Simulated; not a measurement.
Parameter sweep on a (110) slab of FePt (cut from a parent of space group no. 123; 6 atoms in the cell)

```
CELL_PARAMETERS angstrom
      3.73736     0.00000     0.00000
      0.00000     3.85798     0.00000
      0.00000     0.00000    15.85800
ATOMIC_POSITIONS crystal
  Fe 0.97539 0.91723 0.37178
  Fe 0.99316 0.44063 0.50292
  Fe 0.01559 0.93081 0.61974
  Pt 0.48672 0.43839 0.38569
  Pt 0.51189 0.92350 0.49901
  Pt 0.51724 0.44035 0.62088
```
Moments meant for the start (each program seeds them in its own way; μB, in the order of the atoms Fe Fe Fe Pt Pt Pt): 4.0 4.0 4.0 0.0 0.0 0.0.

Base run A: the program with PBE, self-consistent single point.

Its settings: basis.ecutwfc = 420 eV; kpoints.mp_grid.grid = 5 5 1; hamiltonian.xc = pbe; hamiltonian.pseudopotentials = {kind: paw} (the program's default PAW files); magnetization.spin_polarized = true; scf.occupations.method = methfessel_paxton; scf.occupations.width = 0.1 eV.

The starting cell comes from a database of computed structures (which also holds hypothetical and non-ambient phases and stackings), without a prior relaxation at this level. The slab is cut from that crystal, and its faces are unrelaxed. Its atoms were displaced at random. The magnetic order is the one reached from the typed start; others were not searched systematically. In the base run, forces exceed 1 eV/Å. Without a gap this mesh is coarse (it stands for a supercell whose shortest in-plane vector is 19 Å).

Total energies depend on the potentials, the functional and any Hubbard or dispersion term, so they are compared only between runs that share all of them.

These are the values that this program gave, and no reference: magnetic slabs can end in a higher state.

Runs:
- B: hamiltonian.xc: pbe → lda [LDA (PW92)]
- C: hamiltonian.xc: pbe → pbesol [PBEsol]
- D: hamiltonian.xc: pbe → rpbe [RPBE]
- E: hamiltonian.xc: pbe → revpbe [revPBE]
- F: hamiltonian.xc: pbe → blyp [BLYP]
- G: basis.ecutwfc: 420 eV → 500 eV; hamiltonian.xc: pbe → r2scan [r2SCAN]

```
run  largest force (eV/Å)  size of the net moment (μB/atom)
---  --------------------  --------------------------------
A                   1.239                              1.81
B                   1.145                              1.78
C                   1.073                              1.81
D                   1.480                              1.82
E                   1.412                              1.81
F                   1.772                              1.75
G                   1.084                              1.89
```

Run C against A: The largest force goes from 1.239 to 1.073 eV/Å and the size of the net moment stays at 1.81 μB/atom.

Run E against A: The largest force goes from 1.239 to 1.412 eV/Å and the size of the net moment stays at 1.81 μB/atom.

Run B against A: The largest force goes from 1.239 to 1.145 eV/Å and the size of the net moment goes from 1.81 to 1.78 μB/atom.

Keys are those of the program.
